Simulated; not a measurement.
## Ca, point defects

Consider a 12-atom supercell of Ca in the fcc (Cu type) structure (space group Fm-3m, No. 225; a = 5.526 Å) at its relaxed geometry.

One neutral defect a cell, atoms relaxed at fixed cell.

Level of theory: PBE, PAW, 420 eV (no spin-orbit coupling), earlier PAW set.

```csv
case,pressure,largest displacement of a host atom from its site in the perfect cell
perfect supercell,0.0 GPa,–
H interstitial (started 2.76 Å from the nearest host atom),(withheld),0.06 Å
"H interstitial (started 2.39 Å from the nearest host atom), symmetric start",0.0 GPa,0.16 Å
Sc on a Ca site,(withheld),0.09 Å
K on a Ca site,(withheld),0.06 Å
Li interstitial (started 2.76 Å from the nearest host atom),1.2 GPa,0.18 Å
```

**Question.** Some entries are withheld; estimate them.

**Answer.** 
- H interstitial (started 2.76 Å from the nearest host atom), pressure: -0.4 GPa
- Sc on a Ca site, pressure: -0.8 GPa
- K on a Ca site, pressure: 0.6 GPa

The cell is small, so the values are those of an ordered compound at a high defect concentration; dilute-limit values will differ. Defects with a symmetric start kept the site's symmetry and may sit on a saddle; the others started slightly shaken. All final runs are without spin polarisation.
